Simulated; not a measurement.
# Worked sum: formation energy of ZnRh (CsCl type, Pm-3m) from the elements

We look at the formation energy of ZnRh (CsCl type, Pm-3m) from the elements. Reaction: Zn (hcp) + Rh (fcc) → ZnRh (CsCl type). Negative: the products are lower in energy. The value is per atom of the solid.

ZnRh (CsCl type, Pm-3m), 2 atoms in the cell; this is a cell from a database of computed structures that this text hasn't matched to a measured one; spin state with PBE: run without spin. Conventional cell: a = 3.0205 Å, b = 3.0205 Å, c = 3.0205 Å, α = 90.00°, β = 90.00°, γ = 90.00°.

Setting: static, neutral cells (PAW) whose structures rest at the PBE level. The program runs with its default PAW set. A dispersion term (D3(BJ), or D4 for r2SCAN) was computed beside these levels and is taken off wherever the name lacks it.

Total energies of the cells in eV, at zero smearing width. They compare only within one column; the weights balance every element.

```
cell              atoms  weight          PBE
----------------  -----  ------  -----------
ZnRh (CsCl type)      2      +2  -9722.66065
Zn (hcp)              2      −1  -6638.06094
Rh (fcc)              1      −2  -6402.88819
```

PBE: 2 × (-9722.66065) − (-6638.06094) − 2 × (-6402.88819) = -1.484 eV; dividing by 4 atoms gives -0.37 eV/atom.

What follows from the PBE value: A formula unit of ZnRh has 2 atoms, so it forms with -0.3710 × 2 = -0.742 eV, or -71.6 kJ/mol at 96.485 kJ/mol per eV.
